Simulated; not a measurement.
# Response to strain in KZnF3

Base system: KZnF₃ in the cubic perovskite structure (space group Pm-3m, No. 221; a = 4.052 Å). Axes: x, y, z lie along the cube axes.

Strains are applied to the cell and any free atomic positions relax; under biaxial strain the out-of-plane vector relaxes too.

Calculations: PBEsol (PAW, spin-orbit coupling left out).

Notes on the quantities. energy relative to the base: free energy F.

| biaxial strain, plane normal [111], relaxed out of plane (%) | energy relative to the base (meV/atom) |
|---|---|
| -2.5 | 7.0 |
| -2 | ? |
| -1.5 | 2.5 |
| -1 | 1.2 |
| -0.5 | 0.3 |
| 0 | 0.0 |

**Question.** Fit ΔE = Aε² + Bε³ (ε in %) to the rows shown and predict the withheld row.

**Answer.** Least squares on the printed values gives A = 1.15 and B = 0.012 meV/atom (largest residual 0.1 meV/atom); this predicts 4.5 meV/atom, and the run gives 4.4 meV/atom, in agreement.

Whether these cells are dynamically stable was not tested. Many cubic perovskites are stable only at high temperature; tilts and polar distortions were not tested.
